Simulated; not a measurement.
Take BAs in the wurtzite structure (space group P6_3mc, No. 186; a = 3.354 Å, c = 5.554 Å; a cell from a computed database, its experimental status unchecked) as the base. Axes: x lies along a and z along c of the hexagonal cell.

Modification: the cell is stretched by 0.64 % along z with no lateral relaxation, atoms relaxed at fixed cell.

Levels (PAW): PBEsol (420 eV, no SOC); PBEsol+SOC (420 eV, with spin-orbit coupling).

The geometry is relaxed with PBEsol.

| Property | Value |
|---|---|
| PBEsol width of the top valence band | 4.70 eV |
| PBEsol band gap | 1.06 eV |
| PBEsol valence-band top at Γ | 0.00, 0.00, -0.42 eV |
| PBEsol smallest direct gap | 2.21 eV |

With PBEsol+SOC at the same geometry, the width of the top valence band goes up by 0.03 eV, from 4.70 eV to 4.73 eV; the band gap drops by 0.07 eV, from 1.06 eV to 0.99 eV; the valence-band top at Γ (three highest Kramers pairs, from the VBM) changes from 0.00, 0.00, -0.42 eV to 0.00, -0.12, -0.52 eV; the smallest direct gap drops by 0.07 eV (2.21 eV → 2.14 eV).

Single points use the geometry relaxed with PBEsol. Differences between runs with and without spin-orbit coupling are approximate. The cells carry an imposed strain or load. Whether these cells are dynamically stable was not tested. This is not the structure that BAs has at room temperature and ambient pressure.
